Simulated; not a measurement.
# Effect of tensor shear ε_xy = +0.86 % on GaSb

The parent structure is GaSb in the zinc blende structure (space group F-43m, No. 216; a = 6.213 Å). Axes: x, y, z lie along the cube axes.

Now apply this change: tensor shear ε_xy = +0.86 % (engineering shear γ = 0.0172); the atoms relax in the strained cell.

Computed with PBE, no SOC. Γ-centred 13×13×13 mesh, Fermi–Dirac width 0.05 eV.

* **Space group**: Imm2 (No. 44) (base F-43m (No. 216))
* **Shortest interatomic distance**: 2.684 Å (base 2.690 Å)
* **Energy relative to the base (free energy F)**: +1.0 meV/atom
* **Pressure (mean of the normal stresses, compression positive)**: 0.0 GPa (base 0.0 GPa)
* **Band gap**: zero (base zero)
* **Stress (xx, yy, zz, yz, xz, xy; compression positive)**: (0.0, 0.0, 0.0, 0.0, 0.0, -0.6) GPa (rough)

Cost of the whole job for the changed cell (relaxation, final SCF and bands): roughly 100 core-seconds.

Without a gap, meshes like the base's 13×13×13 leave anisotropic stresses uncertain by several tenths of a GPa, and small strain energies with them. With Sb present, leaving out spin-orbit coupling can change the band edges. Whether these cells are dynamically stable was not tested. All final runs are without spin polarisation. Gaps under 0.05 eV, about the width of the smearing, are given as zero. The zero or small gap of GaSb can change with the level of theory.
